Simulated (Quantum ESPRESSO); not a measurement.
## Quantum ESPRESSO run on BePd (Pm-3m, 2 atoms in the cell): self-consistent single point

Computed with LDA (PZ), GBRV 1.5 ultrasoft (LDA) pseudopotentials (plane waves; Quantum ESPRESSO).

The input file:

```fortran
&control
    calculation = 'scf',
    outdir = './tmp/',
    pseudo_dir = './',
    tprnfor = .true.,
    tstress = .true.,
/
&system
    ibrav = 1,
    celldm(1) = 5.2972897212,
    nat = 2,
    ntyp = 2,
    ecutwfc = 40,
    ecutrho = 320,
    occupations = 'smearing',
    smearing = 'fd',
    degauss = 0.0073499,
/
&electrons
    conv_thr = 1e-10,
    mixing_beta = 0.4,
/
ATOMIC_SPECIES
Be     9.0122  be_lda_v1.4.uspp.F.UPF
Pd   106.4200  pd_lda_v1.4.uspp.F.UPF
ATOMIC_POSITIONS crystal
Be    0.0000000000    0.0000000000    0.0000000000
Pd    0.5000000000    0.5000000000    0.5000000000
K_POINTS automatic
12 12 12  0 0 0
```

Log, with long lists cut:

```
     G-vector sticks info
     --------------------
     sticks:   dense  smooth     PW     G-vecs:    dense   smooth      PW
     Sum         717     357    121                14363     5041    1021

     bravais-lattice index     =            1
     lattice parameter (alat)  =       5.2973  a.u.
     unit-cell volume          =     148.6487 (a.u.)^3
     number of atoms/cell      =            2
     number of atomic types    =            2
     number of electrons       =        20.00
     number of Kohn-Sham states=           14
     kinetic-energy cutoff     =      40.0000  Ry
     charge density cutoff     =     320.0000  Ry
     scf convergence threshold =      1.0E-10
     mixing beta               =       0.4000
     number of iterations used =            8  plain     mixing
     Exchange-correlation=  SLA  PZ   NOGX NOGC
                           (   1   1   0   0   0   0   0)

     crystal axes: (cart. coord. in units of alat)
               a(1) = (   1.000000   0.000000   0.000000 )
               a(2) = (   0.000000   1.000000   0.000000 )
               a(3) = (   0.000000   0.000000   1.000000 )

     reciprocal axes: (cart. coord. in units 2 pi/alat)
               b(1) = (  1.000000  0.000000  0.000000 )
               b(2) = (  0.000000  1.000000  0.000000 )
               b(3) = (  0.000000  0.000000  1.000000 )

     ./be_lda_v1.4.uspp.F.UPF
     Pseudo is Ultrasoft, Zval =  4.0
     Using radial grid of  769 points,  6 beta functions with:
     Q(r) pseudized with 10 coefficients,  rinner =    1.000   1.000   1.000
                                                       1.000   1.000

     ./pd_lda_v1.4.uspp.F.UPF
     Pseudo is Ultrasoft + core correction, Zval = 16.0
     Using radial grid of  887 points,  6 beta functions with:
     Q(r) pseudized with  8 coefficients,  rinner =    1.130   1.130   1.130
                                                       1.130   1.130

     atomic species   valence    mass     pseudopotential
     Be                4.00     9.01220     Be( 1.00)
     Pd               16.00   106.42000     Pd( 1.00)

     48 Sym. Ops., with inversion, found

   Cartesian axes

     site n.     atom                  positions (alat units)
         1        Be     tau(   1) = (   0.0000000   0.0000000   0.0000000  )
         2        Pd     tau(   2) = (   0.5000000   0.5000000   0.5000000  )

     number of k points=    84  Fermi-Dirac smearing, width (Ry)=  0.0073
                       cart. coord. in units 2pi/alat
        k(    1) = (   0.0000000   0.0000000   0.0000000), wk =   0.0011574
        k(    2) = (   0.0000000   0.0000000   0.0833333), wk =   0.0069444
        k(    3) = (   0.0000000   0.0000000   0.1666667), wk =   0.0069444
   [... 81 lines left out ...]

     Dense  grid:    14363 G-vectors     FFT dimensions: (  32,  32,  32)

     Smooth grid:     5041 G-vectors     FFT dimensions: (  24,  24,  24)

     Initial potential from superposition of free atoms

     starting charge      19.4998, renormalised to      20.0000

     negative rho (up, down):  7.551E-02 0.000E+00

     Self-consistent Calculation

     iteration #  1     ecut=    40.00 Ry     beta= 0.40
     Davidson diagonalization with overlap
     ethr =  1.00E-02,  avg # of iterations =  3.1

     negative rho (up, down):  7.471E-02 0.000E+00

     total energy              =    -225.93288981 Ry
     estimated scf accuracy    <       2.74102487 Ry

     iteration #  2     ecut=    40.00 Ry     beta= 0.40
     Davidson diagonalization with overlap
     ethr =  1.00E-02,  avg # of iterations =  2.0

     negative rho (up, down):  7.624E-02 0.000E+00

     total energy              =    -226.77519517 Ry
     estimated scf accuracy    <       0.78306175 Ry

     iteration #  3     ecut=    40.00 Ry     beta= 0.40
     Davidson diagonalization with overlap
     ethr =  3.92E-03,  avg # of iterations =  1.9

     negative rho (up, down):  7.686E-02 0.000E+00

     total energy              =    -226.88389489 Ry
     estimated scf accuracy    <       0.01113524 Ry

   [... 6 blocks of this kind left out ...]

     iteration # 10     ecut=    40.00 Ry     beta= 0.40
     Davidson diagonalization with overlap
     ethr =  9.87E-11,  avg # of iterations =  2.0

     negative rho (up, down):  7.785E-02 0.000E+00

     total energy              =    -226.88545455 Ry
     estimated scf accuracy    <          6.7E-10 Ry

     iteration # 11     ecut=    40.00 Ry     beta= 0.40
     Davidson diagonalization with overlap
     ethr =  3.34E-12,  avg # of iterations =  1.8

     negative rho (up, down):  7.785E-02 0.000E+00

     End of self-consistent calculation

          k = 0.0000 0.0000 0.0000 (   619 PWs)   bands (ev):

   -82.4776 -34.6577 -34.6577 -34.6577   6.6099  10.6684  10.6684  14.0069
    14.0069  14.0069  21.7087  21.7087  21.7087  30.8414

          k = 0.0000 0.0000 0.0833 (   631 PWs)   bands (ev):

   -82.4778 -34.6704 -34.6566 -34.6566   6.7446  10.6991  10.7394  13.8709
    13.8709  14.0165  21.2077  21.9658  21.9658  30.6375

   [... 82 blocks of this kind left out ...]

     the Fermi energy is    16.3473 ev

!    total energy              =    -226.88545455 Ry
     estimated scf accuracy    <          4.2E-11 Ry
     smearing contrib. (-TS)   =      -0.00187879 Ry
     internal energy E=F+TS    =    -226.88357575 Ry

     The total energy is F=E-TS. E is the sum of the following terms:
     one-electron contribution =     -70.64390817 Ry
     hartree contribution      =      44.84007696 Ry
     xc contribution           =     -36.01557690 Ry
     ewald contribution        =    -165.06416764 Ry

     convergence has been achieved in  11 iterations

     negative rho (up, down):  7.785E-02 0.000E+00

     Forces acting on atoms (cartesian axes, Ry/au):

     atom    1 type  1   force =     0.00000000    0.00000000    0.00000000
     atom    2 type  2   force =     0.00000000    0.00000000    0.00000000

     Total force =     0.000000     Total SCF correction =     0.000000

     negative rho (up, down):  7.785E-02 0.000E+00
          total   stress  (Ry/bohr**3)                   (kbar)     P=      -58.94
  -0.00040065   0.00000000   0.00000000          -58.94        0.00        0.00
   0.00000000  -0.00040065   0.00000000            0.00      -58.94        0.00
   0.00000000   0.00000000  -0.00040065            0.00        0.00      -58.94

   JOB DONE.
```

The run converged in 11 iterations.

The starting cell comes from a database of computed structures (which also holds hypothetical and non-ambient phases and stackings), without a prior relaxation at this level. Its lattice was rescaled by up to half a per cent. Spin polarisation is off. With a pressure of about -6 GPa the cell is away from its equilibrium volume at this level.
